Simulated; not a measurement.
The parent structure is PtSe2 in the CdI2 type structure (space group P-3m1, No. 164; layered; relaxed with 0.1 eV smearing).

```
PtSe2
1.0
    3.73853     0.00000     0.00000
   -1.86927     3.23766     0.00000
    0.00000     0.00000     4.63504
Pt Se
1 2
Direct
  0.00000   0.00000   0.00000
  0.33333   0.66667   0.27201
  0.66667   0.33333   0.72799
```

Cartesian axes are those of the cell as printed.

Method: PBEsol-D3(BJ), PAW, 420 eV (no spin-orbit coupling).

Before the change:

```
Item        Value
--------  -------
Pressure  0.0 GPa
```

One thing is altered: uniaxial strain ε_zz = +1.00 %, all other strain components held at zero; the atoms relax in the strained cell.

**Question.** How does this affect the energy relative to the base?

**Answer.** The energy rises by 0.5 meV/atom.

**Question.** Predict the new pressure.

**Answer.** The pressure (mean of the normal stresses, compression positive) goes from zero to -0.7 GPa.

No phonon test of stability was made. The final runs are not spin-polarised.
